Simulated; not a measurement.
## fluorite-type NiSi2 (0 0 1) on Si0.5Ge0.5, ordered in pairs of (001) planes (0 0 1) (film strained to the substrate, started from cuts of the bulks and a machine-learned relaxation)

A periodic stack without vacuum, fluorite-type NiSi2 (0 0 1) on Si0.5Ge0.5, ordered in pairs of (001) planes (0 0 1) (film strained to the substrate, started from cuts of the bulks and a machine-learned relaxation): substrate slab Ge12Si12, film Ni8Si16, surface cells [[-2, 0], [-1, -1]] and [[-2, 0], [-1, -1]], film strained by +2.8 and +2.9 %, outermost planes Ge/Ge and Si/Ni as cut, which need not be the usual terminations and can put a slab off its formula.

The start was prepared with a machine-learned potential, and the result is one local minimum, with the in-plane cell held and forces under 0.04 eV/Å; the film can end far from its bulk form.

These are PBE (plane waves to 420 eV, PAW) values and carry that method's errors. Scalar-relativistic, without spin–orbit coupling; the runs are not spin-polarised; PBE gaps are too small against experiment. Its k-point mesh 4×7×1, Fermi–Dirac width 0.05 eV.

| Quantity | Value |
|---|---|
| interface area | 31.4 Å² |
| period | 27.74 Å |
| gaps between the outermost planes at the two interfaces | 1.80 and 1.46 Å |
| Ge–Si contacts across the interfaces within 1.22 times the sum of covalent radii | 4, mean 2.54 Å |
| Ge–Ni contacts across the interfaces within 1.22 times the sum of covalent radii | 4, mean 2.46 Å |
| estimate of the barrier | withheld, since the two interfaces are unlike |
| slope of the mean potential energy in the substrate | -2.1 MV/cm × e |

```yaml
crystal:
  lattice:
    - [7.92352, -0.00292, -0.21945]
    - [-0.00136, 3.95653, -0.10183]
    - [-3.10653, -2.05940, 27.89838]
  atoms:
    - { symbol: Ge, position: [0.57281, 0.90026, 0.16737] }
    - { symbol: Ge, position: [0.07281, 0.90026, 0.16737] }
    - { symbol: Ge, position: [0.50000, 0.29808, 0.01930] }
    - { symbol: Ge, position: [0.00000, 0.29808, 0.01930] }
    - { symbol: Ge, position: [0.67161, 0.04188, 0.36931] }
    - { symbol: Ge, position: [0.17161, 0.04188, 0.36931] }
    - { symbol: Ge, position: [0.59859, 0.43759, 0.22049] }
    - { symbol: Ge, position: [0.09859, 0.43759, 0.22049] }
    - { symbol: Ge, position: [0.76876, 0.22361, 0.57209] }
    - { symbol: Ge, position: [0.26876, 0.22361, 0.57209] }
    - { symbol: Ge, position: [0.69771, 0.57968, 0.42246] }
    - { symbol: Ge, position: [0.19771, 0.57968, 0.42246] }
    - { symbol: Si, position: [0.77413, 0.33101, 0.06884] }
    - { symbol: Si, position: [0.27413, 0.33101, 0.06884] }
    - { symbol: Si, position: [0.29821, 0.86479, 0.11696] }
    - { symbol: Si, position: [0.79821, 0.86479, 0.11696] }
    - { symbol: Si, position: [0.87321, 0.47310, 0.27089] }
    - { symbol: Si, position: [0.37321, 0.47310, 0.27089] }
    - { symbol: Si, position: [0.39695, 0.00692, 0.31894] }
    - { symbol: Si, position: [0.89695, 0.00692, 0.31894] }
    - { symbol: Si, position: [0.97251, 0.61594, 0.47292] }
    - { symbol: Si, position: [0.47251, 0.61594, 0.47292] }
    - { symbol: Si, position: [0.49376, 0.15002, 0.52080] }
    - { symbol: Si, position: [0.99376, 0.15002, 0.52080] }
    - { symbol: Ni, position: [0.88498, 0.63108, 0.78371] }
    - { symbol: Ni, position: [0.38498, 0.63108, 0.78371] }
    - { symbol: Ni, position: [0.08812, 0.04268, 0.68945] }
    - { symbol: Ni, position: [0.58812, 0.04268, 0.68945] }
    - { symbol: Ni, position: [0.97485, 0.76099, 0.96685] }
    - { symbol: Ni, position: [0.47485, 0.76099, 0.96685] }
    - { symbol: Ni, position: [0.18085, 0.19974, 0.87661] }
    - { symbol: Ni, position: [0.68085, 0.19974, 0.87661] }
    - { symbol: Si, position: [0.61220, 0.57608, 0.73678] }
    - { symbol: Si, position: [0.11220, 0.57608, 0.73678] }
    - { symbol: Si, position: [0.86143, 0.09946, 0.73611] }
    - { symbol: Si, position: [0.36143, 0.09946, 0.73611] }
    - { symbol: Si, position: [0.81396, 0.84847, 0.63686] }
    - { symbol: Si, position: [0.31396, 0.84847, 0.63686] }
    - { symbol: Si, position: [0.56725, 0.49749, 0.64399] }
    - { symbol: Si, position: [0.06725, 0.49749, 0.64399] }
    - { symbol: Si, position: [0.70509, 0.73427, 0.92636] }
    - { symbol: Si, position: [0.20509, 0.73427, 0.92636] }
    - { symbol: Si, position: [0.95413, 0.23118, 0.92447] }
    - { symbol: Si, position: [0.45413, 0.23118, 0.92447] }
    - { symbol: Si, position: [0.90819, 0.16197, 0.83018] }
    - { symbol: Si, position: [0.40819, 0.16197, 0.83018] }
    - { symbol: Si, position: [0.65822, 0.66801, 0.83120] }
    - { symbol: Si, position: [0.15822, 0.66801, 0.83120] }
```
